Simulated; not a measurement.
A (10,0) arsenic nanotube, off equilibrium:

```xyz
40
Lattice="24.0000 0.0000 0.0000 0.0000 24.0000 0.0000 0.0000 0.0000 6.2527" Properties=species:S:1:pos:R:3 pbc="T T T"
As    17.0455    12.0000     4.1685
As    18.1300    13.9918     5.2106
As    18.4455    12.0000     2.0842
As    16.0819    14.9657     4.1685
As    15.7886    17.2145     5.2106
As    16.7985    13.5591     1.0421
As    17.2145    15.7886     2.0842
As    13.5591    16.7985     4.1685
As    12.0000    18.4455     5.2106
As    14.9657    16.0819     1.0421
As    13.9918    18.1300     2.0842
As    10.4409    16.7985     4.1685
As     8.2114    17.2145     5.2106
As    12.0000    17.0455     1.0421
As    10.0082    18.1300     2.0842
As     7.9181    14.9657     4.1685
As     5.8700    13.9918     5.2106
As     9.0343    16.0819     1.0421
As     6.7855    15.7886     2.0842
As     6.9545    12.0000     4.1685
As     5.8700    10.0082     5.2106
As     7.2014    13.5591     1.0421
As     5.5545    12.0000     2.0842
As     7.9181     9.0343     4.1685
As     8.2114     6.7855     5.2106
As     7.2014    10.4409     1.0421
As     6.7855     8.2114     2.0842
As    10.4409     7.2014     4.1685
As    12.0000     5.5545     5.2106
As     9.0343     7.9181     1.0421
As    10.0082     5.8700     2.0842
As    13.5591     7.2014     4.1685
As    15.7886     6.7855     5.2106
As    12.0000     6.9545     1.0421
As    13.9918     5.8700     2.0842
As    16.0819     9.0343     4.1685
As    18.1300    10.0082     5.2106
As    14.9657     7.9181     1.0421
As    17.2145     8.2114     2.0842
As    16.7985    10.4409     1.0421
```

These are PBE (plane waves to 420 eV, PAW) values and carry that method's errors. Mesh 1×1×6. No spin polarisation. Isolated but for its images some 11 Å away. A hypothetical model, rolled from the flat sheet. Values not marked SOC lack spin–orbit coupling. Fermi–Dirac width 0.02 eV.

Problem. What forces act on the atoms (eV/Å, in the order given)?

Solution. 
```csv
atom,Fx,Fy,Fz
As1,0.018,0.000,-0.119
As2,0.140,0.046,0.119
As3,0.148,0.000,0.119
As4,0.014,0.010,-0.119
As5,0.087,0.119,0.119
As6,0.017,0.005,-0.119
As7,0.119,0.087,0.119
As8,0.005,0.017,-0.119
As9,0.000,0.148,0.119
As10,0.010,0.014,-0.119
As11,0.046,0.140,0.119
As12,-0.005,0.017,-0.119
As13,-0.087,0.119,0.119
As14,0.000,0.018,-0.119
As15,-0.046,0.140,0.119
As16,-0.014,0.010,-0.119
As17,-0.140,0.046,0.119
As18,-0.010,0.014,-0.119
As19,-0.119,0.087,0.119
As20,-0.018,0.000,-0.119
As21,-0.140,-0.046,0.119
As22,-0.017,0.005,-0.119
As23,-0.148,0.000,0.119
As24,-0.014,-0.010,-0.119
As25,-0.087,-0.119,0.119
As26,-0.017,-0.005,-0.119
As27,-0.119,-0.087,0.119
As28,-0.005,-0.017,-0.119
As29,0.000,-0.148,0.119
As30,-0.010,-0.014,-0.119
As31,-0.046,-0.140,0.119
As32,0.005,-0.017,-0.119
As33,0.087,-0.119,0.119
As34,0.000,-0.018,-0.119
As35,0.046,-0.140,0.119
As36,0.014,-0.010,-0.119
As37,0.140,-0.046,0.119
As38,0.010,-0.014,-0.119
As39,0.119,-0.087,0.119
As40,0.017,-0.005,-0.119
```
